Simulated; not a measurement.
This concerns the formation energy of MgSe (wurtzite, P6₃mc) from the elements. Reaction: Se (P3₁21) + Mg (hcp) → MgSe (wurtzite). A negative value means that the right-hand side lies lower. The value is per atom of the solid.

MgSe (wurtzite, P6₃mc), 4 atoms in the cell, strained: lattice held at the given values; this is a cell whose start was taken from, or built on, an entry of a structure database, and that this text hasn't matched to a measured one, k-point mesh 8×8×5 on the run's own vectors.
```
MgSe
1.0
    4.22147     0.00000     0.00000
   -2.11073     3.65590     0.00000
    0.00000     0.00000     6.81672
Mg Se
2 2
Cartesian
  2.11073   1.21863   3.39684
  0.00000   2.43727   6.80520
  2.11073   1.21863   5.97615
  0.00000   2.43727   2.56779
```

Se (P3₁21), 3 atoms in the cell, k-point mesh 12×12×8 on the run's own vectors. Conventional cell: a = 4.066 Å, b = 4.066 Å, c = 5.131 Å, α = 90.00°, β = 90.00°, γ = 120.00°.

Mg (hcp, P6₃/mmc), 2 atoms in the cell, k-point mesh 24×24×12 on the run's own vectors. Conventional cell: a = b = 3.1370 Å, c = 5.1011 Å, α = β = 90.00°, γ = 120.00°.

Plane-wave PAW calculations with the program, its default PAW set, cutoff 420 eV, 500 eV for r2SCAN. The structures are at rest with PBE+D3(BJ), within the held lattices; other levels are single points on them. HSE06 runs on coarser k-point meshes, mended by the PBE difference between the two meshes. Some cells are metallic or hold partly filled levels, where a hybrid on a coarse mesh is less sure. Neutral cells; Fermi-Dirac smearing of at most 0.10 eV in the solids, energies taken to zero width. The lattices are those relaxed with PBE+D3(BJ) or held as stated, so at other levels the solids can be strained, which adds to the spread. A dispersion term (D3(BJ), or D4 for r2SCAN) was computed beside these levels and is taken off wherever the name lacks it. The PAW files were made for PBE and serve at the other functionals too. Space groups of crystals are read within 0.01 Å. Nuclei at rest; no vibrational terms.

### Question
Estimate the value that r2SCAN+D4 returns for this input.

### Answer
-1.50 eV/atom, for Se (P3₁21) + Mg (hcp) → MgSe (wurtzite).

### Question
How does the value move with the functional?

### Answer
```csv
Method,value (eV/atom),less r2SCAN+D4
PBE,-1.28,0.22
PBE+D3(BJ),-1.23,0.27
HSE06,-1.46,0.04
```

The levels shown span 0.27 eV/atom, from r2SCAN+D4 (-1.50) to PBE+D3(BJ) (-1.23).
